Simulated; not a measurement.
A 65-atom cell of C on the N site + 1 H in zinc-blende GaN, charge 0, off equilibrium (a step of a relaxation). These are PBE, PAW (plane waves to 420 eV) values and carry that method's errors. 2×2×2 shifted k-points, no spin polarisation. The relaxation began from host sites, with small random moves. Other starts of this defect can end lower.

```
65
Lattice="9.097 0.000 0.000 0.000 0.000 -9.097 0.000 9.097 0.000" Properties=species:S:1:pos:R:3 pbc="T T T"
Ga     0.027    -0.005    -0.009
Ga    -0.151     2.058    -2.539
Ga     2.308     2.268     0.026
Ga     2.305    -0.017    -2.265
C      1.215     3.513    -0.986
N      1.181     1.093    -3.473
N      3.438     1.124    -1.140
N      3.427     3.412    -3.431
Ga     0.029     4.651     0.083
Ga     0.014     6.811    -2.285
Ga     2.302     6.814    -0.006
Ga     2.254     4.526    -2.300
N      1.154     7.958    -1.151
N      1.137     5.699    -3.445
N      3.421     5.681    -1.157
N      3.431     7.955    -3.421
Ga     0.006    -0.045    -4.600
Ga     0.014     2.276    -6.841
Ga     2.299     2.274    -4.578
Ga     2.296    -0.009    -6.834
N      1.157     3.413    -5.703
N      1.148     1.111    -7.950
N      3.436     1.132    -5.702
N      3.459     3.411    -7.940
Ga     0.017     4.553    -4.572
Ga     0.009     6.848    -6.808
Ga     2.293     6.821    -4.555
Ga     2.304     4.550    -6.823
N      1.163     7.960    -5.690
N      1.175     5.760    -7.897
N      3.436     5.691    -5.684
N      3.437     7.963    -7.968
Ga     4.569    -0.003    -0.004
Ga     4.547     2.273    -2.281
Ga     6.846     2.286    -0.012
Ga     6.792    -0.042    -2.292
N      5.700     3.410    -1.152
N      5.694     1.133    -3.425
N      7.951     1.105    -1.169
N      7.950     3.408    -3.463
Ga     4.564     4.546    -0.005
Ga     4.551     6.802    -2.276
Ga     6.830     6.831    -0.005
Ga     6.837     4.551    -2.266
N      5.685     7.947    -1.145
N      5.708     5.679    -3.414
N      7.965     5.703    -1.131
N      7.971     7.957    -3.423
Ga     4.558    -0.009    -4.558
Ga     4.574     2.268    -6.830
Ga     6.792     2.266    -4.593
Ga     6.835    -0.001    -6.837
N      5.690     3.418    -5.698
N      5.711     1.141    -7.976
N      7.973     1.136    -5.697
N      7.964     3.426    -7.957
Ga     4.562     4.551    -4.553
Ga     4.564     6.824    -6.829
Ga     6.830     6.818    -4.558
Ga     6.825     4.555    -6.827
N      5.701     7.960    -5.694
N      5.694     5.689    -7.970
N      7.965     5.690    -5.698
N      7.968     7.966    -7.969
H      0.187     2.974    -1.090
```

Which atoms (counted from 1) feel the largest forces, and how much energy is released by the end of this relaxation?


| atom | Fx | Fy | Fz | size (eV/Å) |
|---|---|---|---|---|
| C5 | -1.48 | -1.01 | -0.66 | 1.91 |
| H65 | 1.29 | 0.59 | 0.22 | 1.44 |
| Ga2 | 0.38 | 0.37 | 0.26 | 0.59 |
| Ga9 | -0.08 | 0.22 | 0.14 | 0.27 |
| Ga12 | -0.07 | 0.23 | -0.01 | 0.24 |
Relaxation lowers the energy by 0.35 eV.
